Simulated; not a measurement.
Relaxed 32-atom cells of Pb(Se,Te) in the rock salt type, of low symmetry and near-random order, with the end members in the same type and cell. Left out are ordered and sheared cells and those that changed their type; one cell stands for each fraction.

Method: PBE (plane waves to 420 eV, PAW). Scalar-relativistic, without spin–orbit coupling; with elements this heavy it can move edges by tenths of an eV.

| cell | fraction of Te | volume (Å³/atom) |
|---|---|---|
| PbSe | 0 | 30.14 |
| Pb8Se5Te3 | 0.3750 | 32.13 |
| Pb2SeTe | 0.5000 | 32.80 |
| Pb8Se3Te5 | 0.6250 | withheld |
| PbTe | 1 | 35.52 |

### Question
Fit y = y0 + (y1 − y0) x − b x (1 − x), with y0 and y1 the end rows to the rows shown by least squares, with x the second column and y the third, and predict the withheld row.

### Answer
The fit gives b = 0.12, with a root-mean-square miss of 0.000 on the rows shown. At x = 0.6250 it predicts 33.47; the run gives 33.47, a miss of 0.00. The volume is thus close to linear in the fraction. The small b itself isn't settled: the relaxed cells keep tensions of about 0.05 GPa (mixed cells) to 0.14 GPa (PbSe), which can shift volumes by as much as the bowing.
